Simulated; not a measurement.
Computed paths: interstitial Ti in rutile TiO2, charge state +4

Defect migration in rutile TiO2: interstitial Ti, charge state +4. These are PBE, PAW (plane waves to 420 eV) values and carry that method's errors.

Settings: 72 host sites, the relaxed PBE lattice, one k-point at (0.250, 0.250, 0.250), smearing 0.01 eV, spin-restricted, no image-charge correction. Static, classical nuclei. The charge state is imposed; whether it is stable for some Fermi level was not computed. Sites that were not tried may lie lower.

Barriers: single points on a 2×2×2 k-point mesh shifted by half a step at the bands' geometries.

| Route | Start site over the lowest site run (eV) | Hop (Å) | Forward barrier (eV) | Backward barrier (eV) | Neighbours at the start | Neighbours at the saddle | Saddle order | Forward, on the band's own sampling (eV) |
|---|---|---|---|---|---|---|---|---|
| several atoms move together, Ti the farthest | 0.06 (band's own sampling) | 1.07 | 0.20 | 0.24 (band's own sampling) | 2 O at 1.86, 2 O at 1.88, 2 O at 2.17 Å | 4 O at 1.84 Å | not checked, on a symmetry element | 0.17 |

Paths come from CI-NEB runs. The two ends are the same kind of site, but the far end relaxed to an arrangement 0.06 eV lower than the start on the band's own sampling. The forward barrier therefore starts from a arrangement that is not the lowest, and is too low as a barrier out of the lowest one found.  A band can be held on a symmetry element, so unchecked saddle points there may be too high. A further band (several atoms move together, Ti the farthest, 2.54 Å) gave 0.17 eV forward on its own sampling, but the program raised a doubt about an end point of the band, so it is not taken as a result. 1 more band(s) gave no usable saddle point.

The whole set of runs took very roughly 6 core-hours.
